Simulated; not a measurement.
ZnS: response to strain

Consider ZnS in the wurtzite structure (space group P6_3mc, No. 186; a = 3.782 Å, c = 6.208 Å). Axes: x lies along a and z along c of the hexagonal cell.

Strains are applied to the cell and any free atomic positions relax.

Level of theory: PBEsol, PAW, 420 eV (no SOC).

Candidates:
(a) tensor shear ε_xz = +1.33 %
(b) tensor shear ε_xz = +0.33 %
(c) tensor shear ε_xz = +2.00 %

Notes on the quantities. energy relative to the base: free energy F.

Task: Order them by energy relative to the base, highest first.

Result: (c) tensor shear ε_xz = +2.00 % (+2.7 meV/atom), (a) tensor shear ε_xz = +1.33 % (+1.2 meV/atom), (b) tensor shear ε_xz = +0.33 % (+0.1 meV/atom)

Whether these cells are dynamically stable was not tested.
